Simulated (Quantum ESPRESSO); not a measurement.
## Short convergence ladders for RuO2 (Cmm2, 6 atoms in the cell)

```
RuO2
1.0
    4.50347     0.00000     0.00000
    0.00000     4.50347     0.00000
    0.00000     0.00000     3.11933
Ru O
2 4
Cartesian
  0.00000   0.00000   0.05000
  2.25174   2.25174   1.55967
  1.37806   1.37806   0.00000
  3.62980   0.87367   1.55967
  0.87367   3.62980   1.55967
  3.12541   3.12541   0.00000
```

Base method: PBEsol, GBRV 1.5 ultrasoft (PBESOL) pseudopotentials (plane waves; Quantum ESPRESSO).

Base settings: ecutwfc = 40 Ry; ecutrho = 320 Ry; occupations = smearing; smearing = gaussian; degauss = 0.0073499 Ry; potentials = {Ru: ru_pbesol_v1.2.uspp.F.UPF, O: o_pbesol_v1.2.uspp.F.UPF}; K_POINTS = automatic 4 4 5 0 0 0; conv_thr = 1e-10 Ry; mixing_beta = 0.5.

The count of work is k-points × plane waves × bands × iterations; it is no time. Core times come from one kind of shared machine, to one figure; runs under 30 s give none.

**The k-point mesh at a smearing width of 0.05 eV**

In this ladder: degauss = 0.0036749 Ry.

The second cell is the first with its lattice scaled by 0.98.

Only quantities that move along the ladder and can be compared are tabulated.

| K_POINTS | free energy less the last step's (meV/atom) | energy of the compressed cell less the first (meV/atom) | pressure (GPa) | largest difference of a force vector from the last step's (eV/Å) | count of work / last | core time / last (rough) |
|---|---|---|---|---|---|---|
| automatic 3 3 4 0 0 0 | 5.30 | 10.78 | -6.12 | 0.112 | 0.048 | – |
| automatic 4 4 5 0 0 0 | -0.70 | 9.23 | -6.48 | 0.059 | 0.085 | – |
| automatic 6 6 8 0 0 0 | 0.55 | 9.58 | -6.39 | 0.013 | 0.26 | 0.3 |
| automatic 8 8 12 0 0 0 | 0.12 | 9.53 | -6.41 | 0.002 | 0.59 | 0.6 |
| automatic 10 10 14 0 0 0 | 0.00 | 9.57 | -6.40 | 0.000 | 1.0 | 1 |

Coarsest K_POINTS that holds the forces within 0.01 eV/Å of the last step, with all finer ones: automatic 8 8 12 0 0 0; the step before is off by 0.013 eV/Å.

Coarsest K_POINTS that holds the pressure within 0.2 GPa of the last step, with all finer ones: automatic 4 4 5 0 0 0, at 0.085 of the last step's count of work; the step before is off by 0.28 GPa.

Coarsest K_POINTS that holds the energy of the compressed cell less the first within 0.2 meV/atom of the last step, with all finer ones: automatic 6 6 8 0 0 0, at 0.26 of the last step's count of work and about 0.3 of the last step's time; the step before is off by 0.34 meV/atom.

**The width of Methfessel-Paxton smearing**

In this ladder: smearing = methfessel-paxton; K_POINTS = automatic 7 7 8 0 0 0.

Narrow widths need finer meshes than wide ones, so the last steps can hold mesh noise.

Only quantities that move along the ladder and can be compared are tabulated; pressure and forces are left out, as mesh noise rules them at narrow widths.

| degauss | free energy less the last step's (meV/atom) |
|---|---|
| 0.073499 Ry | 2.50 |
| 0.036749 Ry | 4.02 |
| 0.02205 Ry | 0.85 |
| 0.0073499 Ry | 0.00 |

Widest degauss that holds the free energy within 2 meV/atom of the last step, with all finer ones: 0.02205 Ry; the step before is off by 4.0 meV/atom.

On the base run: the starting cell has typed, rounded lattice constants, without a prior relaxation at this level. Its lattice was rescaled by up to half a per cent. One atom was moved a little off its site on purpose. Spin polarisation is off. In the base run, with a pressure of about -6 GPa the cell is away from its equilibrium volume at this level. In the base run, forces exceed 1 eV/Å. Without a gap this mesh is coarse (it stands for a supercell whose shortest vector is 16 Å).

Left out of this page: 2 runs of the series outside the window shown, repeating another row's setting, or not comparable.
